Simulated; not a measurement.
Consider this model of molten Hf$_{18}$O$_{39}$La$_{2}$. The frame is taken from the liquid, at a set temperature of 3300 K (mean kinetic temperature of the stretch 3457 K), run with the CHGNet potential and a short-range wall. O atoms were pushed apart under 1.9 Å during the dynamics, to hinder bonds among them. The volume is set by the preparation, not predicted. It is a model cell: composition and starting density were chosen by hand, and all elements were melted together. The stretch lasted under a few ps.

```
CELL_PARAMETERS angstrom
      9.20781     0.00000     0.00000
      0.00000     9.20781     0.00000
      0.00000     0.00000     9.20781
ATOMIC_POSITIONS crystal
  Hf 0.60940 0.34800 0.09884
  Hf 0.45935 0.71425 0.10366
  Hf 0.29713 0.00907 0.93831
  Hf 0.87615 0.66199 0.55207
  Hf 0.62933 0.54732 0.77541
  Hf 0.07372 0.16407 0.25095
  Hf 0.85200 0.10444 0.94875
  Hf 0.17713 0.84116 0.60177
  Hf 0.25053 0.91177 0.27355
  Hf 0.03670 0.73738 0.00800
  Hf 0.73369 0.86540 0.78381
  Hf 0.53381 0.17190 0.70583
  Hf 0.27452 0.55718 0.74470
  Hf 0.28477 0.40828 0.06620
  Hf 0.52962 0.83149 0.49900
  Hf 0.78726 0.93131 0.24584
  Hf 0.90831 0.52407 0.17705
  Hf 0.79841 0.28055 0.41371
  O  0.22623 0.41736 0.61896
  O  0.15580 0.04976 0.39171
  O  0.57593 0.24658 0.50605
  O  0.35117 0.09398 0.76169
  O  0.88060 0.57622 0.92433
  O  0.91917 0.86245 0.66785
  O  0.86013 0.86770 0.97608
  O  0.05614 0.63433 0.66197
  O  0.21365 0.34797 0.27384
  O  0.98204 0.02924 0.13159
  O  0.19795 0.40792 0.86913
  O  0.38202 0.52842 0.23583
  O  0.18969 0.79843 0.83636
  O  0.61029 0.99174 0.62467
  O  0.75136 0.30651 0.91012
  O  0.81384 0.07811 0.39187
  O  0.30000 0.98962 0.53711
  O  0.20946 0.86517 0.08190
  O  0.64276 0.62327 0.04856
  O  0.73724 0.79312 0.40546
  O  0.39614 0.61265 0.93158
  O  0.93681 0.31556 0.19661
  O  0.69825 0.09130 0.10326
  O  0.96423 0.25756 0.52687
  O  0.89199 0.53909 0.38505
  O  0.93666 0.73414 0.18073
  O  0.45062 0.34406 0.96792
  O  0.31686 0.12662 0.13131
  O  0.46234 0.40833 0.72857
  O  0.47994 0.85471 0.28819
  O  0.07476 0.78310 0.40159
  O  0.79939 0.09169 0.73951
  O  0.76444 0.49591 0.62315
  O  0.50265 0.93338 0.97582
  O  0.68221 0.42564 0.28250
  O  0.11496 0.57967 0.10442
  O  0.10444 0.15223 0.92618
  O  0.36579 0.70638 0.58228
  O  0.58408 0.71436 0.68846
  La 0.35534 0.31866 0.48482
  La 0.01019 0.34868 0.76303
```

The numbers are results of PBE, scalar-relativistic without spin-orbit coupling (plane waves to 420 eV, PAW), not measurements. Sampling: the zone centre alone; Fermi-Dirac width 0.1 eV; no spin polarisation.

Question: What static pressure (without the ions' kinetic part) does the frame have on this sampling and cutoff?

Answer: 13.25 GPa

Question: List the forces that the calculation returns.

Answer: 
```tsv
atom	Fx	Fy	Fz
Hf1	3.47	-1.30	-0.93
Hf2	1.59	-1.45	-0.76
Hf3	-1.05	-0.03	2.04
Hf4	2.90	1.54	-2.56
Hf5	1.07	-7.17	6.01
Hf6	2.46	5.61	-0.88
Hf7	3.00	1.22	2.43
Hf8	-3.04	-1.31	0.37
Hf9	0.77	-0.59	4.70
Hf10	0.79	2.63	-7.29
Hf11	2.75	2.67	-0.11
Hf12	3.43	0.81	2.34
Hf13	1.75	6.68	2.09
Hf14	-3.48	1.31	5.12
Hf15	-1.65	0.98	0.71
Hf16	2.05	-0.34	-2.35
Hf17	-1.74	0.44	-0.14
Hf18	-1.55	3.24	1.10
O19	-4.33	-2.14	-2.12
O20	-2.20	0.95	0.08
O21	2.53	-0.65	0.37
O22	0.91	2.35	-2.22
O23	0.66	-0.10	-0.54
O24	-2.23	-1.05	0.61
O25	-3.96	2.39	-3.23
O26	1.59	-2.10	0.35
O27	-1.01	-1.97	-0.75
O28	-2.03	-2.44	0.21
O29	0.08	0.67	2.40
O30	2.45	2.13	-2.59
O31	0.73	1.14	-1.98
O32	-1.30	-2.89	-0.71
O33	-1.34	0.84	1.19
O34	0.08	-2.38	-1.63
O35	5.48	-1.60	0.26
O36	0.26	-2.20	-0.16
O37	-0.07	-1.04	0.11
O38	-1.59	-0.52	1.36
O39	-1.06	-0.55	-0.85
O40	-2.38	-0.79	0.22
O41	-0.63	1.11	1.22
O42	1.64	0.87	0.73
O43	0.97	-1.18	0.00
O44	-3.81	3.03	4.07
O45	2.21	-2.00	-0.11
O46	-1.13	-1.15	0.86
O47	2.16	0.85	-1.49
O48	-1.15	0.42	-0.41
O49	2.76	1.09	1.31
O50	-0.99	-0.23	2.48
O51	-0.70	-1.42	1.07
O52	-0.14	-1.91	-0.66
O53	-0.93	-0.58	-1.13
O54	2.05	-4.46	0.66
O55	-2.14	-0.12	-0.72
O56	-1.67	-0.07	-0.85
O57	1.76	4.50	-0.99
La58	-1.64	-0.79	-6.43
La59	-3.39	-0.97	-1.90
```
(forces in eV/Å)
